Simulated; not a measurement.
The parent structure is SrTe in the rock salt structure (space group Fm-3m, No. 225).

```
CELL_PARAMETERS angstrom
      0.00000     3.35951     3.35951
      3.35951     0.00000     3.35951
      3.35951     3.35951     0.00000
ATOMIC_POSITIONS crystal
  Sr 0.00000 0.00000 0.00000
  Te 0.50000 0.50000 0.50000
```

Cartesian axes are those of the cell as printed.

Level of theory: PBE, PAW, cutoff 420 eV, no spin-orbit coupling.

Strains are applied to the cell and any free atomic positions relax.

One change was made to it. Results:

```csv
quantity,base,after
smallest direct gap,2.50 eV,2.47 eV
band gap,1.78 eV,1.75 eV
```

### Question
Which change produced these results?
A) uniaxial strain ε_zz = −1.00 %
B) uniaxial strain ε_zz = −2.50 %
C) uniaxial strain ε_zz = +1.00 %
D) uniaxial strain ε_zz = +0.50 %

### Answer
A, uniaxial strain ε_zz = −1.00 %. For comparison, the band gap in the other runs: uniaxial strain ε_zz = −2.50 % gives 1.70 eV; uniaxial strain ε_zz = +1.00 % gives 1.80 eV; uniaxial strain ε_zz = +0.50 % gives 1.79 eV.

Spin-orbit coupling, missing from the scalar runs, can matter with Te. No phonon test of stability was made.
